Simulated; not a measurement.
Base system: AlN in the zinc blende structure (space group F-43m, No. 216; a = 4.378 Å).

Now apply this change: a fraction x = 0.5 of the Al sites is given to Ga, ordered in a cell of 8 atoms (starting symmetry Cm) and fully relaxed.

The other end (x = 1) is GaN in the zinc blende structure (space group F-43m, No. 216): 11.38 Å³/atom, gap 1.70 eV; this end may not be an ambient phase.

Levels (PAW): PBEsol (420 eV, spin-orbit coupling left out); PBEsol+SOC (420 eV, noncollinear with spin-orbit coupling).

The geometry is relaxed with PBEsol.

PBEsol band gap: 2.77 eV
PBEsol pressure: 0.00 GPa
PBEsol valence-band top at Γ: 0.00, -0.04, -0.09 eV
PBEsol gap character: direct at Γ

What does PBEsol+SOC give at this geometry for the band gap, pressure, valence-band top at Γ and gap character?

The band gap is still 2.77 eV; the pressure is nearly the same (0.00 GPa against -0.01 GPa); the valence-band top at Γ (three highest Kramers pairs, from the VBM) goes from 0.00, -0.04, -0.09 eV to 0.00, -0.04, -0.10 eV; the gap character (in this cell's own zone, which can be folded) is still direct at Γ.

Single points use the geometry relaxed with PBEsol. The spin-orbit shifts are approximate. These are small ordered cells, not random alloys; other orderings at the same x differ. No phonon test of stability was made. This is not the structure that AlN has at room temperature and ambient pressure. This is not the structure that GaN has at room temperature and ambient pressure. k-point labels follow each cell's own Brillouin zone.
